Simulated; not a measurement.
A geometry from early in the relaxation of F on the 1x1 (0001) surface of Nb2AlC (cut with top plane Al), one in a 1x1 cell, started at the site 'bridge Al-Al (span 3.1 Å)'.

```yaml
crystal:
  lattice:
    - [3.11756, 0.00000, 0.00000]
    - [-1.55878, 2.69988, 0.00000]
    - [0.00000, 0.00000, 33.00000]
  atoms:
    - { symbol: Al, position: [0.33333, 0.66667, 0.28941] }
    - { symbol: Nb, position: [0.66667, 0.33333, 0.35691] }
    - { symbol: C, position: [0.00000, 0.00000, 0.39442] }
    - { symbol: Nb, position: [0.33333, 0.66667, 0.43186] }
    - { symbol: Al, position: [0.66667, 0.33333, 0.50000] }
    - { symbol: Nb, position: [0.33333, 0.66667, 0.56814] }
    - { symbol: C, position: [0.00000, 0.00000, 0.60558] }
    - { symbol: Nb, position: [0.66667, 0.33333, 0.64309] }
    - { symbol: Al, position: [0.33333, 0.66667, 0.71059] }
    - { symbol: F, position: [0.33333, 0.16667, 0.73968] }
```

Slab: 10 atoms, 13.9 Å thick at the start under the adsorbate; k 10x10x1, smearing 0.1 eV, dipole-corrected; one frame; held to the start's symmetry, so lower structures may exist; no spin, no spin-orbit, no U, no dispersion correction.

**Question.** Which of the free atoms feel forces over three tenths of the largest in PBE, and what are they? Held atoms (counted from 1): 1, 2, 3, 4.

**Answer.** 

| atom | Fx (eV/Å) | Fy | Fz |
|---|---|---|---|
| F10 | -0.25 | -0.15 | 2.92 |
| Al9 | -0.11 | -0.06 | -2.79 |
